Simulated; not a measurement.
**RuAl: energy against volume**

RuAl (CsCl type, Pm-3m, 13.565 Å³/atom at rest, cube axes along x, y and z) under an equal strain ε along all three axes. PBE in a plane-wave DFT program (PAW, default set), 420 eV, 19×19×19 Γ-centred mesh, Fermi-Dirac smearing 0.10 eV; ions are relaxed within the symmetry of each cell.

Here V stands for volume and E for E less E0.

```
volume (Å³/atom)  E less E0 (meV/atom)  pressure (GPa)
----------------  --------------------  --------------
12.381                               ?               ?
12.767                           32.08           14.04
12.964                           17.53           10.16
13.162                            7.48            6.53
13.363                            1.71            3.15
13.565                            0.00            0.00
13.770                            2.16           -2.93
13.976                            7.99           -5.66
14.185                           17.31           -8.20
14.395                           29.93          -10.55
```

Taking the third-order Birch-Murnaghan form, a cubic in V^(-2/3) for E over the 9 complete rows: With u = V^(-2/3) - 0.176, the rows have u = 0.007066, 0.005207, 0.003385, 0.001581, -0.000186, -0.001935, -0.003650, -0.005347, -0.007011. Least squares gives E = -0.003 + 89.78·u + 625825·u² + 586303·u³. Residuals (row less fit): -0.005, 0.015, -0.014, 0.004, -0.002, -0.002, 0.012, -0.010, 0.003; standard error 0.012 (degrees of freedom: 5). Its minimum lies at u = -0.000072, so V0 = (0.175928)^(-3/2) = 13.55. There d²E/du² = 1251000 and d³E/du³ = 3518000, so B0 = (4/9) × 13.55^(-7/3) × 1251000 × 0.160218 = 204 GPa (the last factor turns the table's units into GPa).

Problem. Estimate the missing E (V = 12.381); what did the run itself give?

Solution. u = 0.010851, so E = -0.003 + 89.78 × 0.010851 + 625825 × 0.010851² + 586303 × 0.010851³ = 75.408 meV/atom. The calculation gives 75.61 meV/atom, 0.202 meV/atom above the prediction (0.3 % of the range of E in the table). The row lies outside the fitted rows, so this is an extrapolation. The values of u come from the volumes as rounded in the table, and on this steep part of the curve that rounding is enough to cause a miss of this size, so it does not show a failure of the Birch-Murnaghan form.

In a metal these values are sensitive to mesh and smearing; energies are taken to zero smearing, stresses follow the free energy. Other structures, which can take over under pressure, weren't tried. Rows are the converged runs of the series near zero and its far end; series whose fitted rows scatter by over a few per cent of the range, as at a crossing or softening among them, aren't shown in this form.
